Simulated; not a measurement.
The band gap in a series of structures.

Cell A: MgO (rock salt, Fm-3m), 2 atoms in the cell, k-point mesh 14×14×14 on the run's own vectors.
```
MgO
1.0
    0.00000     2.12679     2.12679
    2.12679     0.00000     2.12679
    2.12679     2.12679     0.00000
Mg O
1 1
Direct
  0.00000   0.00000   0.00000
  0.50000   0.50000   0.50000
```

Cell B: Mg2NF (I4₁/amd), 8 atoms in the cell; this is a cell whose start was taken from, or built on, an entry of a structure database, and that this text hasn't matched to a measured one, k-point mesh 10×10×10 on the run's own vectors.
```
CELL_PARAMETERS angstrom
      4.21825     0.00000     0.00000
      0.00000     4.21825     0.00000
     -2.10913    -2.10913     5.09034
ATOMIC_POSITIONS crystal
  Mg 0.03814 0.53814 0.07627
  Mg 0.78814 0.78814 0.57627
  Mg 0.21186 0.21186 0.42373
  Mg 0.46186 0.96186 0.92373
  N  0.25000 0.75000 0.50000
  N  0.00000 0.00000 0.00000
  F  0.75000 0.25000 0.50000
  F  0.50000 0.50000 0.00000
```

Plane-wave PAW calculations with the program, its default PAW set, cutoff 500 eV. The structures are at rest with PBE; other levels are single points on them. Neutral cells; Fermi-Dirac smearing of at most 0.05 eV in the solids, energies taken to zero width. The lattices are those relaxed with PBE, so at other levels the solids can be strained. Cells are local rest points, mostly with their start's symmetry. A dispersion term ran beside these levels; it doesn't touch the electrons. Gaps are highest filled to lowest empty Kohn-Sham level on the run's k-point mesh, states of defects and surfaces included; edges off the mesh make the true gap smaller, and under 0.08 eV counts as none; a gap is called direct where the least direct separation is within 0.02 eV of it.

Problem. Predict the band gap (eV) of each cell with r2SCAN.

Solution. 
```csv
system,r2SCAN
A,5.34 (direct)
B,2.72 (indirect)
```

With r2SCAN the value of A exceeds that of B by 2.62 eV.
